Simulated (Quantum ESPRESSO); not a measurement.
## Several settings converged on RuO2 (Cmm2, 6 atoms in the cell)

```
RuO2
1.0
    4.50347     0.00000     0.00000
    0.00000     4.50347     0.00000
    0.00000     0.00000     3.11933
Ru O
2 4
Direct
  0.00000   0.00000   0.01603
  0.50000   0.50000   0.50000
  0.30600   0.30600   0.00000
  0.80600   0.19400   0.50000
  0.19400   0.80600   0.50000
  0.69400   0.69400   0.00000
```

Base method: PBEsol, GBRV 1.5 ultrasoft (PBESOL) pseudopotentials (plane waves; Quantum ESPRESSO).

Base settings: ecutwfc = 40 Ry; ecutrho = 320 Ry; occupations = smearing; smearing = gaussian; degauss = 0.0073499 Ry; potentials = {Ru: ru_pbesol_v1.2.uspp.F.UPF, O: o_pbesol_v1.2.uspp.F.UPF}; K_POINTS = automatic 4 4 5 0 0 0; conv_thr = 1e-10 Ry; mixing_beta = 0.5.

The count of work is k-points × plane waves × bands × iterations; it is no time. 

**The k-point mesh**

The second cell is the first with its lattice scaled by 0.98.

Only quantities that move along the ladder and can be compared are tabulated.

```csv
K_POINTS,free energy less the last step's (meV/atom),energy of the compressed cell less the first (meV/atom),pressure (GPa),largest difference of a force vector from the last step's (eV/Å),count of work / last
automatic 1 1 2 0 0 0,-8.45,-6.02,-10.14,2.188,0.0080
automatic 2 2 3 0 0 0,14.81,11.50,-5.93,0.243,0.022
automatic 3 3 5 0 0 0,3.20,9.79,-6.34,0.141,0.042
automatic 4 4 5 0 0 0,-0.38,9.33,-6.45,0.055,0.073
automatic 5 5 7 0 0 0,1.25,9.75,-6.35,0.039,0.12
automatic 6 6 9 0 0 0,0.93,9.74,-6.35,0.025,0.23
automatic 11 11 15 0 0 0,0.00,9.68,-6.37,0.000,1.0
```

Coarsest K_POINTS that holds the energy of the compressed cell less the first within 2 meV/atom of the last step, with all finer ones: automatic 2 2 3 0 0 0, at 0.022 of the last step's count of work; the step before is off by 16 meV/atom.

Coarsest K_POINTS that holds the forces within 0.02 eV/Å: not settled: the last two steps still differ by 0.025 eV/Å, over half the tolerance, so the ladder does not show it.

Coarsest K_POINTS that holds the free energy within 5 meV/atom of the last step, with all finer ones: automatic 3 3 5 0 0 0, at 0.042 of the last step's count of work; the step before is off by 15 meV/atom.

The energy difference between the two cells stays within 1 meV/atom of the last step's from automatic 3 3 5 0 0 0 on, the total only from automatic 6 6 9 0 0 0 on: much of the error is common to both cells and cancels.

**The k-point mesh at a smearing width of 0.3 eV**

In this ladder: degauss = 0.02205 Ry.

Only quantities that move along the ladder and can be compared are tabulated.

```csv
K_POINTS,free energy less the last step's (meV/atom),pressure (GPa),largest difference of a force vector from the last step's (eV/Å),count of work / last
automatic 3 3 4 0 0 0,3.44,-6.01,0.036,0.019
automatic 4 4 5 0 0 0,0.51,-6.16,0.008,0.034
automatic 6 6 8 0 0 0,0.00,-6.16,0.003,0.10
automatic 8 8 12 0 0 0,-0.01,-6.17,0.000,0.22
automatic 14 14 21 0 0 0,0.00,-6.17,0.000,1.0
```

Coarsest K_POINTS that holds the forces within 0.02 eV/Å of the last step, with all finer ones: automatic 4 4 5 0 0 0, at 0.034 of the last step's count of work; the step before is off by 0.036 eV/Å.

Coarsest K_POINTS that holds the pressure within 0.05 GPa of the last step, with all finer ones: automatic 4 4 5 0 0 0, at 0.034 of the last step's count of work; the step before is off by 0.16 GPa.

Coarsest K_POINTS that holds the free energy within 1 meV/atom of the last step, with all finer ones: automatic 4 4 5 0 0 0, at 0.034 of the last step's count of work; the step before is off by 3.4 meV/atom.

**The mesh under tetrahedron occupations**

In this ladder: occupations = tetrahedra_opt; smearing = default; degauss = default.

Only quantities that move along the ladder and can be compared are tabulated.

```csv
K_POINTS,free energy less the last step's (meV/atom),pressure (GPa),largest difference of a force vector from the last step's (eV/Å),count of work / last
automatic 5 5 7 0 0 0,4.66,-6.29,0.032,0.057
automatic 7 7 10 0 0 0,1.66,-6.34,0.007,0.15
automatic 11 11 16 0 0 0,0.28,-6.38,0.002,0.52
automatic 14 14 20 0 0 0,0.00,-6.39,0.000,1.0
```

Coarsest K_POINTS that holds the pressure within 0.05 GPa of the last step, with all finer ones: automatic 7 7 10 0 0 0, at 0.15 of the last step's count of work; the step before is off by 0.10 GPa.

Coarsest K_POINTS that holds the forces within 0.02 eV/Å of the last step, with all finer ones: automatic 7 7 10 0 0 0, at 0.15 of the last step's count of work; the step before is off by 0.032 eV/Å.

Coarsest K_POINTS that holds the free energy within 2 meV/atom of the last step, with all finer ones: automatic 7 7 10 0 0 0, at 0.15 of the last step's count of work; the step before is off by 4.7 meV/atom.

On the base run: the starting cell has typed, rounded lattice constants, without a prior relaxation at this level. Its lattice was rescaled by up to half a per cent. One atom was moved a little off its site on purpose. Spin polarisation is off. In the base run, with a pressure of about -6 GPa the cell is away from its equilibrium volume at this level. In the base run, forces exceed 1 eV/Å. Without a gap this mesh is coarse (it stands for a supercell whose shortest vector is 16 Å).

Left out of this page: 1 run of the series failed or unconverged.
